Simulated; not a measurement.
Start of a relaxation of (B,Al)N alloy cell Al3B5N8 (wurtzite start), prepared with a machine-learned potential:

```yaml
crystal:
  lattice:
    - [5.75714, 0.12109, -0.00506]
    - [-2.77370, 4.80419, 0.00000]
    - [-0.00822, -0.00475, 8.88591]
  atoms:
    - { symbol: B, position: [0.15694, 0.32337, 0.00083] }
    - { symbol: B, position: [0.14443, 0.33127, 0.49988] }
    - { symbol: B, position: [0.15694, 0.83357, 0.00083] }
    - { symbol: B, position: [0.14443, 0.81316, 0.49988] }
    - { symbol: Al, position: [0.68273, 0.34137, 0.01239] }
    - { symbol: Al, position: [0.65040, 0.32520, 0.47377] }
    - { symbol: Al, position: [0.67882, 0.83941, 0.99612] }
    - { symbol: B, position: [0.76088, 0.88044, 0.51076] }
    - { symbol: B, position: [0.22924, 0.11462, 0.25899] }
    - { symbol: Al, position: [0.33122, 0.16561, 0.75100] }
    - { symbol: Al, position: [0.33109, 0.66555, 0.25488] }
    - { symbol: Al, position: [0.34110, 0.67055, 0.72980] }
    - { symbol: B, position: [0.84062, 0.16514, 0.25720] }
    - { symbol: B, position: [0.85707, 0.18629, 0.74481] }
    - { symbol: B, position: [0.84062, 0.67548, 0.25720] }
    - { symbol: B, position: [0.85707, 0.67078, 0.74481] }
    - { symbol: N, position: [0.13968, 0.29978, 0.18389] }
    - { symbol: N, position: [0.13364, 0.31362, 0.67313] }
    - { symbol: N, position: [0.13968, 0.83990, 0.18389] }
    - { symbol: N, position: [0.13364, 0.82002, 0.67313] }
    - { symbol: N, position: [0.71410, 0.35705, 0.22046] }
    - { symbol: N, position: [0.69068, 0.34534, 0.69210] }
    - { symbol: N, position: [0.68823, 0.84412, 0.20257] }
    - { symbol: N, position: [0.70431, 0.85215, 0.67959] }
    - { symbol: N, position: [0.28787, 0.14394, 0.42689] }
    - { symbol: N, position: [0.31994, 0.15997, 0.95637] }
    - { symbol: N, position: [0.28029, 0.64015, 0.45681] }
    - { symbol: N, position: [0.31373, 0.65687, 0.95133] }
    - { symbol: N, position: [0.84913, 0.15123, 0.43416] }
    - { symbol: N, position: [0.87616, 0.18906, 0.92319] }
    - { symbol: N, position: [0.84913, 0.69790, 0.43416] }
    - { symbol: N, position: [0.87616, 0.68710, 0.92319] }
```

Level of theory: PBE (plane waves to 420 eV, PAW). Spin–orbit coupling is left out. Its k-point mesh 4×4×2, Fermi–Dirac width 0.01 eV.

Held fixed: nothing of the cell; free forces relaxed under 0.03 eV/Å.

Problem. What does it relax into, and how much energy is released?

Solution. The energy falls by 0.268 eV, and the end has space group Cm, which the start had and the run cannot lower.

```yaml
crystal:
  lattice:
    - [5.63025, 0.04300, 0.00040]
    - [-2.77788, 4.81144, 0.00000]
    - [0.00045, 0.00026, 8.99945]
  atoms:
    - { symbol: B, position: [0.15645, 0.32021, 0.00368] }
    - { symbol: B, position: [0.15060, 0.31814, 0.49900] }
    - { symbol: B, position: [0.15645, 0.83624, 0.00368] }
    - { symbol: B, position: [0.15060, 0.83246, 0.49900] }
    - { symbol: Al, position: [0.67892, 0.33946, 0.00464] }
    - { symbol: Al, position: [0.66354, 0.33177, 0.48659] }
    - { symbol: Al, position: [0.67975, 0.83987, 0.99707] }
    - { symbol: B, position: [0.69412, 0.84706, 0.50356] }
    - { symbol: B, position: [0.29938, 0.14969, 0.25319] }
    - { symbol: Al, position: [0.32876, 0.16438, 0.74934] }
    - { symbol: Al, position: [0.32697, 0.66349, 0.25141] }
    - { symbol: Al, position: [0.33130, 0.66565, 0.73914] }
    - { symbol: B, position: [0.84019, 0.15328, 0.25862] }
    - { symbol: B, position: [0.85272, 0.17781, 0.74478] }
    - { symbol: B, position: [0.84019, 0.68692, 0.25862] }
    - { symbol: B, position: [0.85272, 0.67491, 0.74478] }
    - { symbol: N, position: [0.14167, 0.29944, 0.18525] }
    - { symbol: N, position: [0.13494, 0.31396, 0.67063] }
    - { symbol: N, position: [0.14167, 0.84222, 0.18525] }
    - { symbol: N, position: [0.13494, 0.82097, 0.67063] }
    - { symbol: N, position: [0.66669, 0.33335, 0.21270] }
    - { symbol: N, position: [0.69422, 0.34711, 0.69657] }
    - { symbol: N, position: [0.69241, 0.84621, 0.20169] }
    - { symbol: N, position: [0.69960, 0.84980, 0.68215] }
    - { symbol: N, position: [0.29570, 0.14785, 0.43185] }
    - { symbol: N, position: [0.31117, 0.15558, 0.95368] }
    - { symbol: N, position: [0.32763, 0.66382, 0.45587] }
    - { symbol: N, position: [0.31076, 0.65538, 0.95343] }
    - { symbol: N, position: [0.84949, 0.15056, 0.43339] }
    - { symbol: N, position: [0.87349, 0.18679, 0.92221] }
    - { symbol: N, position: [0.84949, 0.69893, 0.43339] }
    - { symbol: N, position: [0.87349, 0.68670, 0.92221] }
```
